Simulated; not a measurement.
L1₀ (CuAu-type) CoPt was calculated with revPBE (PAW).

The input as run:

Input:
```yaml
crystal:
  lattice:
    - [2.6701297331, 0.0, 0.0]
    - [0.0, 2.6701297331, 0.0]
    - [0.0, 0.0, 3.7026765376]
  atoms:
    - { symbol: Co, position: [0.0, 0.0, 0.0], spin: 2.0 }
    - { symbol: Pt, position: [0.5, 0.5, 0.5], spin: 0.0 }
basis:
  ecutwfc: 520
  ecutrho_ratio: 4
  xc_grid: 2
kpoints:
  mp_grid: { grid: [20, 20, 16] }
hamiltonian:
  xc: revpbe
  dispersion: none
  pseudopotentials: { kind: paw }
scf:
  occupations: { method: fermi_dirac, width: 0.05 }
output:
  forces: true
  stress: true
  eigenvalues: true
magnetization:
  spin_polarized: true
relax:
  f_tol: 0.004
  escape_saddle: false
  max_steps: 80
  cell: { stress_tol: 0.02, fix: [volume] }
```

Output (set-up and result lines):

```
Relaxation: its limit of steps is 80 (relax.max_steps)
Crystal: 2 atoms, lattice volume = 26.399 Å³
Basis set: ecut = 520 eV, 681 PW (Γ), exchange–correlation on 40×40×60 points (8 copies of the dense FFT grid, shifted against one another)
Bands: 23, of which v1, the nominal top of the filled ones, is band 18 counted from 1 (17 counted from 0)
Symmetry: 16 space group operations
Space group: P4/mmm (ITA 123), of the structure as read, at distance tolerance 3.0e-5 Å
k-points: 594 of 6400
Initial density: superposition of atomic densities (chi_scale 0.1, normalization cell)
Functional: x = revpbe(κ = 1.245, μ = 0.2195149727645171), c = pbe(β = 0.06672455060314922)
SCF 1 converged in 13 iterations: F = -17662.632813 eV  dr2 = 1.73e-9
Crystal: 2 atoms, lattice volume = 26.399 Å³
Initial density: handed on by an earlier stage of this run
SCF 2 converged in 7 iterations: F = -17662.632950 eV  dr2 = 3.97e-8
Crystal: 2 atoms, lattice volume = 26.399 Å³
SCF 3 converged in 6 iterations: F = -17662.632952 eV  dr2 = 4.48e-9
Crystal: 2 atoms, lattice volume = 26.399 Å³
SCF 4 converged in 9 iterations: F = -17662.632950 eV  dr2 = 3.55e-13
SCF converged after 9 iterations
Magnetization: 2.2627 μB (18.6313 up, 16.3687 down)
Free energy (F): -17662.632950 eV
Internal energy: -17662.616379 eV  (E = F + TS)
E sigma→0 (E₀):  -17662.624665 eV
Fermi energy:    21.254921 eV
--- Forces (eV/Å), atoms counted from 1 ---
  atom   1  Co     0.00000000     0.00000000     0.00000000
  atom   2  Pt    -0.00000000    -0.00000000    -0.00000000
--- Stress (GPa, compression-positive) ---
        9.254363      -0.000000       0.000000
       -0.000000       9.254363      -0.000000
        0.000000      -0.000000       9.251907
  P = ⅓ Tr σ = 9.2535 GPa (92.535 kbar)
```

The cell is one volume of an energy–volume scan, off the minimum.

The PAW data were made under PBE.

It cost roughly 3.0 core-minutes of CPU time.
